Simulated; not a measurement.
## SiGe: carrier doping

Base system: SiGe in the wurtzite structure (space group P6_3mc, No. 186; a = 3.904 Å, c = 6.455 Å; a model cell, its experimental status unchecked).

Carriers are added with a uniform background at fixed cell, but the atoms inside it may relax, so the gap shifts include that relaxation; the Fermi–Dirac width is that of 300 K.

Computed with r2SCAN (PAW, no spin-orbit coupling).

Notes on the quantities. Fermi level from band edge: Fermi level relative to the doped band's edge (positive inside the band; to 0.05 eV).

```tsv
case	gap character	gap between the host's bands	Fermi level from band edge
undoped	indirect, Γ → M	0.66 eV	–
electrons 1.0×10^21 cm⁻³	indirect, Γ → M	0.65 eV	+0.15 eV
electrons 2.0×10^21 cm⁻³	indirect, Γ → M	0.64 eV	+0.25 eV
electrons 3.0×10^21 cm⁻³	indirect, Γ → M	0.62 eV	+0.35 eV
electrons 7.0×10^21 cm⁻³	indirect, Γ → M	0.57 eV	+0.60 eV
holes 1.0×10^21 cm⁻³	indirect, Γ → M	0.67 eV	+0.55 eV
holes 2.0×10^21 cm⁻³	indirect, Γ → M	0.69 eV	+0.70 eV
holes 3.0×10^21 cm⁻³	indirect, Γ → M	0.71 eV	+0.90 eV
holes 7.0×10^21 cm⁻³	indirect, Γ → k = (0, 0.412, 1/3) in the run's primitive reciprocal basis	0.75 eV	+1.35 eV
```

Charged cell with a jellium background: band edges are those of the host's band count, energies are not comparable with the neutral cell, and many-body gap narrowing is missing. The k-point given by coordinates is a point of the 17 × 17 × 9 mesh, so that band minimum is located only to within the mesh spacing. No phonon test of stability was made.
